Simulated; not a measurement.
A periodic model of molten Hf₁₈O₃₆Cu: The frame is taken from the liquid, at a set temperature of 3300 K (mean kinetic temperature of the stretch 3265 K), run with the CHGNet potential and a short-range wall. O atoms were pushed apart under 1.9 Å during the dynamics, to hinder bonds among them. The volume is set by the preparation, not predicted. It is a model cell: composition and starting density were chosen by hand, and all elements were melted together. Levels lie close to the Fermi energy in this frame, and no moments were tried. The stretch lasted under a few ps.

```yaml
crystal:
  lattice:
    - [8.92138, 0.00000, 0.00000]
    - [0.00000, 8.92138, 0.00000]
    - [0.00000, 0.00000, 8.92138]
  atoms:
    - { symbol: Hf, position: [0.05930, 0.34594, 0.56459] }
    - { symbol: Hf, position: [0.87497, 0.31605, 0.85102] }
    - { symbol: Hf, position: [0.02354, 0.95478, 0.82918] }
    - { symbol: Hf, position: [0.96561, 0.07980, 0.27204] }
    - { symbol: Hf, position: [0.28072, 0.23744, 0.00191] }
    - { symbol: Hf, position: [0.33802, 0.88040, 0.20381] }
    - { symbol: Hf, position: [0.40691, 0.91644, 0.82037] }
    - { symbol: Hf, position: [0.00643, 0.70020, 0.10883] }
    - { symbol: Hf, position: [0.60404, 0.10558, 0.01133] }
    - { symbol: Hf, position: [0.67543, 0.76496, 0.37137] }
    - { symbol: Hf, position: [0.40286, 0.15718, 0.44275] }
    - { symbol: Hf, position: [0.22344, 0.62468, 0.81523] }
    - { symbol: Hf, position: [0.52838, 0.40304, 0.79547] }
    - { symbol: Hf, position: [0.03288, 0.82095, 0.47677] }
    - { symbol: Hf, position: [0.71527, 0.74966, 0.76863] }
    - { symbol: Hf, position: [0.69728, 0.38635, 0.25849] }
    - { symbol: Hf, position: [0.34599, 0.54755, 0.39783] }
    - { symbol: Hf, position: [0.72820, 0.07319, 0.62275] }
    - { symbol: O, position: [0.62399, 0.70212, 0.58621] }
    - { symbol: O, position: [0.79640, 0.05624, 0.09175] }
    - { symbol: O, position: [0.77175, 0.31097, 0.65519] }
    - { symbol: O, position: [0.10619, 0.06938, 0.43462] }
    - { symbol: O, position: [0.48425, 0.71231, 0.84147] }
    - { symbol: O, position: [0.17191, 0.84945, 0.69966] }
    - { symbol: O, position: [0.90205, 0.29379, 0.37931] }
    - { symbol: O, position: [0.43965, 0.19274, 0.83749] }
    - { symbol: O, position: [0.71140, 0.53566, 0.84039] }
    - { symbol: O, position: [0.45134, 0.32207, 0.26004] }
    - { symbol: O, position: [0.77995, 0.92803, 0.44405] }
    - { symbol: O, position: [0.91775, 0.81082, 0.92796] }
    - { symbol: O, position: [0.06913, 0.87009, 0.25090] }
    - { symbol: O, position: [0.41383, 0.51442, 0.66275] }
    - { symbol: O, position: [0.79496, 0.64837, 0.18500] }
    - { symbol: O, position: [0.10435, 0.29095, 0.75526] }
    - { symbol: O, position: [0.91973, 0.67811, 0.37878] }
    - { symbol: O, position: [0.09818, 0.54416, 0.60910] }
    - { symbol: O, position: [0.89017, 0.10896, 0.78785] }
    - { symbol: O, position: [0.63559, 0.18703, 0.40964] }
    - { symbol: O, position: [0.07158, 0.16101, 0.10883] }
    - { symbol: O, position: [0.64920, 0.98880, 0.83762] }
    - { symbol: O, position: [0.25610, 0.33424, 0.46745] }
    - { symbol: O, position: [0.46945, 0.91541, 0.05472] }
    - { symbol: O, position: [0.31465, 0.09508, 0.25807] }
    - { symbol: O, position: [0.23263, 0.04154, 0.92380] }
    - { symbol: O, position: [0.20134, 0.77782, 0.02762] }
    - { symbol: O, position: [0.46221, 0.99237, 0.62706] }
    - { symbol: O, position: [0.03041, 0.53785, 0.91946] }
    - { symbol: O, position: [0.23886, 0.75391, 0.43668] }
    - { symbol: O, position: [0.63880, 0.47994, 0.41969] }
    - { symbol: O, position: [0.23098, 0.55174, 0.18005] }
    - { symbol: O, position: [0.33825, 0.45372, 0.93349] }
    - { symbol: O, position: [0.89779, 0.86949, 0.69999] }
    - { symbol: O, position: [0.71966, 0.31538, 0.99538] }
    - { symbol: O, position: [0.47974, 0.72752, 0.24285] }
    - { symbol: Cu, position: [0.07531, 0.43363, 0.25695] }
```

Computed with PBE, scalar-relativistic without spin-orbit coupling (plane waves to 420 eV, PAW). Sampling: the zone centre alone; Fermi-Dirac width 0.1 eV; no spin polarisation, though the count of electrons is odd. One k-point is coarse where levels lie close to the Fermi energy, as here: forces can move by some tenths of an eV/Å on a denser mesh.

Task: What static pressure (without the ions' kinetic part) does the frame have on this sampling and cutoff?

Result: 8.01 GPa

Task: Give the DFT forces beside those of the CHGNet potential, and the mean absolute difference of the components.

Result: 
```tsv
atom	Fx	Fy	Fz	Fx CHGNet	Fy CHGNet	Fz CHGNet
Hf1	-1.80	-1.14	-4.17	-2.06	-1.31	-3.83
Hf2	3.37	5.05	0.35	3.20	4.86	-0.18
Hf3	8.67	2.69	6.05	8.57	2.68	6.07
Hf4	-1.58	1.32	-1.68	-1.42	1.34	-1.87
Hf5	-2.56	1.89	2.23	-2.54	1.78	2.75
Hf6	-7.78	-2.21	1.40	-7.57	-2.11	1.57
Hf7	-2.52	0.74	0.60	-2.06	-0.10	0.64
Hf8	-1.58	-2.39	0.20	-0.72	-1.88	-0.23
Hf9	2.04	-0.12	2.94	2.47	-0.32	2.97
Hf10	0.88	-7.25	-1.92	-0.34	-6.84	-1.98
Hf11	0.74	1.47	-0.70	1.15	1.98	-1.51
Hf12	-0.85	-2.69	0.31	-0.92	-2.34	0.50
Hf13	0.36	2.73	0.82	0.66	2.89	0.52
Hf14	2.34	0.41	2.68	2.87	1.25	2.61
Hf15	-0.57	-3.17	3.68	-1.03	-2.79	3.19
Hf16	0.52	-1.86	-0.53	0.09	-2.68	0.20
Hf17	-0.14	0.35	-1.21	0.25	0.31	-1.22
Hf18	-0.77	1.30	-1.63	-0.87	1.21	-1.72
O19	0.60	1.65	-2.76	1.10	1.95	-2.73
O20	-0.62	-0.49	2.06	-1.15	-0.41	1.56
O21	-0.94	-1.00	0.27	-0.72	-1.13	0.82
O22	-0.43	-0.07	3.29	-0.69	-0.35	3.53
O23	-1.04	1.33	-0.04	-1.28	1.92	0.24
O24	2.30	-1.75	0.83	2.35	-1.62	0.88
O25	0.64	0.94	-2.07	1.03	0.90	-2.33
O26	1.81	0.08	0.83	1.45	0.30	1.23
O27	0.77	0.01	-0.90	0.75	-0.05	-0.77
O28	1.28	1.57	-1.42	1.18	1.48	-1.73
O29	2.11	4.34	0.59	2.41	4.06	0.94
O30	-2.18	-2.96	4.68	-2.21	-3.39	5.34
O31	-0.59	1.26	-1.10	-0.85	0.96	-0.96
O32	-2.15	0.32	-2.62	-2.38	-0.13	-2.63
O33	-3.12	-1.26	-2.24	-2.92	-0.99	-1.33
O34	0.27	-1.66	3.98	0.62	-2.14	4.43
O35	-0.33	-1.02	2.65	-1.00	-1.39	1.83
O36	0.71	3.35	1.06	0.69	3.64	0.77
O37	-2.41	2.48	-0.68	-2.27	2.78	-0.85
O38	-0.89	-1.95	1.81	-1.33	-2.13	1.66
O39	1.02	2.49	-1.39	1.04	2.60	-1.27
O40	-0.26	-1.95	-2.52	-0.24	-1.87	-2.46
O41	1.64	0.10	-0.19	1.70	0.35	-0.10
O42	4.12	3.24	-3.95	3.90	4.00	-4.36
O43	0.99	-1.25	-0.94	1.07	-1.25	-1.12
O44	0.02	-0.87	-1.18	0.38	-1.02	-1.40
O45	2.09	0.28	-2.89	1.80	0.34	-2.53
O46	1.44	2.07	-4.01	1.35	1.83	-3.67
O47	0.65	-0.19	0.04	0.77	0.03	0.00
O48	2.81	-1.81	-1.04	2.65	-2.15	-1.06
O49	-2.12	3.88	2.19	-1.81	4.14	1.38
O50	-1.30	-0.76	3.36	-1.49	-0.95	3.86
O51	0.80	-0.94	-0.65	0.70	-1.29	-1.07
O52	-5.18	-2.64	-9.97	-5.38	-2.93	-10.52
O53	-3.13	-0.94	2.06	-2.98	-0.79	2.40
O54	2.15	-2.15	3.53	2.25	-2.76	3.97
Cu55	-0.30	-0.85	-0.03	-0.23	-0.44	-0.36
```
(forces in eV/Å)
Mean absolute difference 0.285 eV/Å against an r.m.s. DFT component of 2.41 eV/Å.
